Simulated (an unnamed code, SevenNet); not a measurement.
How the volume per atom of α-quartz-type GeO₂ (metastable phase) moves with the method

No measured value is used here.

```tsv
level (code)	value (Å³/atom)
SevenNet-0	14.32
LDA (unnamed code)	…
PBE (unnamed code)	14.40
PBEsol (unnamed code)	13.64
PBE-D3(BJ) (unnamed code)	13.73
rVV10 (unnamed code)	13.74
r²SCAN-D4 (unnamed code)	13.32
r²SCAN+rVV10 (unnamed code)	…
```

**Question.** Fill in the missing entries.

**Answer.** 
- LDA (unnamed code), value (Å³/atom): 12.92
- r²SCAN+rVV10 (unnamed code), value (Å³/atom): 13.18

Cutoffs differ between the levels. The unnamed code's density-functional and Hartree–Fock values are scalar-relativistic unless marked +SOC, with PAW data made under PBE.

Machine-learned potentials (SevenNet-0) are trained on DFT data: a solid inside that data is no test of them.
